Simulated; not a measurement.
In a bare Ag wire along [100], 25 atoms a period, spin-degenerate bands cross the Fermi level 11 times between Γ and the zone edge.

Level of theory: PBE (plane waves to 420 eV, PAW). Mesh 1×1×16. No spin polarisation. It repeats along c; a and b span vacuum. An idealised model, cut from the bulk lattice. Symmetry and one short period hold its shape; lower forms weren't sought. Values not marked SOC lack spin–orbit coupling.

Q: What are the conductance and the two-terminal resistance of a perfect, endless piece?

A: Each crossing on the half of the zone with k > 0 has a partner at −k, so it gives one mode in each direction. Counting spin there are 22 modes, each carrying e²/h = 38.74 μS. G = 22 × 38.74 = 852.3 μS and R = 1/G = 1.17 kΩ, whatever the length. Scattering by phonons, roughness and contacts can only raise R.
